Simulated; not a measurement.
Results of r²SCAN (PAW) for TeO2 (Pbca, No. 61).

Run with plane-wave cutoff 560 eV, 6×6×4 k mesh (along the axes of the cell as run), Fermi–Dirac smearing 0.01 eV, scalar-relativistic PAW data made under PBE.

On both sides of the equilibrium volume: at 15.608 Å³/atom the pressure is 0.56 GPa and the direct gap at Γ 2.651 eV; at 16.245 Å³/atom they are -0.45 GPa and 2.747 eV. The fitted bulk modulus is 25.1 GPa.

Task: Work out the volume deformation potential of this gap and its pressure coefficient, in two ways.

Result: a_V = dE_g/d ln V = (2.747 − 2.651)/ln(16.245/15.608) = 2.40 eV. Since dP = −B d ln V, dE_g/dP = −a_V/B = -96 meV/GPa. Straight from the pressures: (2.651 − 2.747)/(0.56 − (-0.45)) = -95 meV/GPa. At this level and over this range the gap at Γ narrows under pressure.

Spin–orbit coupling is not included.

Note: the bulk modulus comes from volumes at which shape and atoms were relaxed.

The program is a code for electronic structure.
